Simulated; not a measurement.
**Electron-phonon data for Ti$_{2}$C (Fd-3m)**

Here is the system:

```yaml
crystal:
  lattice:
    - [0.00000, 4.27483, 4.27483]
    - [4.27483, 0.00000, 4.27483]
    - [4.27483, 4.27483, 0.00000]
  atoms:
    - { symbol: Ti, position: [0.85709, 0.38097, 0.38097] }
    - { symbol: Ti, position: [0.86903, 0.86903, 0.39291] }
    - { symbol: Ti, position: [0.38097, 0.85709, 0.38097] }
    - { symbol: Ti, position: [0.86903, 0.86903, 0.86903] }
    - { symbol: Ti, position: [0.38097, 0.38097, 0.38097] }
    - { symbol: Ti, position: [0.86903, 0.39291, 0.86903] }
    - { symbol: Ti, position: [0.38097, 0.38097, 0.85709] }
    - { symbol: Ti, position: [0.39291, 0.86903, 0.86903] }
    - { symbol: C, position: [0.62500, 0.62500, 0.62500] }
    - { symbol: C, position: [0.12500, 0.62500, 0.62500] }
    - { symbol: C, position: [0.62500, 0.62500, 0.12500] }
    - { symbol: C, position: [0.62500, 0.12500, 0.62500] }
```

Level of theory: PBEsol, DFPT electron-phonon coupling, linearised Boltzmann equation (plane waves, PAW, scalar-relativistic). How the cell was made: relaxed with this functional, without spin-orbit coupling.

```yaml
resistivity at 800 K: 71 μΩ·cm
electron mean free path at 800 K (weighted by the current that each state carries): 3.5 nm
Hall coefficient at 800 K: 40 ×10⁻¹¹ m³/C
```

A metal at this level (no band gap). Only scattering by harmonic phonons is included (no impurities, grain boundaries, electron-electron scattering or thermal expansion). Spin-orbit coupling is left out. Halving the electron mesh (16x16x16) moves the resistivity by up to 10 % at 800 K, the mean free path by up to 5 %, and the Hall coefficient by up to 24 % over the temperatures run, so none of the three is converged tightly in the mesh. Smearing 0.20 eV; phonons on a 3x3x3 q mesh, which this run doesn't test.

Computed structure with no diffraction record at hand here (it may be known, metastable or hypothetical): Ti2C (Fd-3m).
